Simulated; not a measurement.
```
CELL_PARAMETERS angstrom
      3.67359     0.00000     0.00000
      0.00000     3.67359     0.00000
      0.00000     0.00000    37.18555
ATOMIC_POSITIONS crystal
  Sr 0.00000 0.00000 0.00146
  O  0.50000 0.50000 0.00127
  Sr 0.50000 0.50000 0.07117
  O  0.00000 0.00000 0.07120
  Sr 0.00000 0.00000 0.14102
  O  0.50000 0.50000 0.14101
  Sr 0.50000 0.50000 0.21086
  O  0.00000 0.00000 0.21086
  Sr 0.00000 0.00000 0.28071
  O  0.50000 0.50000 0.28070
  Sr 0.50000 0.50000 0.35055
  O  0.00000 0.00000 0.35055
  Sr 0.00000 0.00000 0.42040
  O  0.50000 0.50000 0.42040
  Sr 0.50000 0.50000 0.49025
  O  0.00000 0.00000 0.49025
  Sr 0.00000 0.00000 0.56009
  O  0.50000 0.50000 0.56009
  Sr 0.50000 0.50000 0.62993
  O  0.00000 0.00000 0.62994
  Sr 0.00000 0.00000 0.69978
  O  0.50000 0.50000 0.69975
  Sr 0.50000 0.50000 0.76950
  O  0.00000 0.00000 0.76968
  Ba 0.00000 0.00000 0.84392
  O  0.50000 0.50000 0.83902
  Ba 0.50000 0.50000 0.92703
  O  0.00000 0.00000 0.93193
```

The numbers are results of PBE (plane waves to 420 eV, PAW), not measurements. Scalar-relativistic, without spin–orbit coupling; PBE gaps are too small against experiment. Its k-point mesh 7×7×1, Fermi–Dirac width 0.01 eV.

Q: This cell holds two materials in layers. Name them, and give its gap.

A: A (001) superlattice of 12 layers of SrO and 2 of BaO (both in the rock salt type), in-plane lattice that of SrO; the cell holds Sr12O14Ba2.
- strain of bulk BaO held on this lattice, in plane and along the normal = -6.79 %, then +6.68 %
- PBE gap of the superlattice over the mesh and listed points off it = 2.30 eV
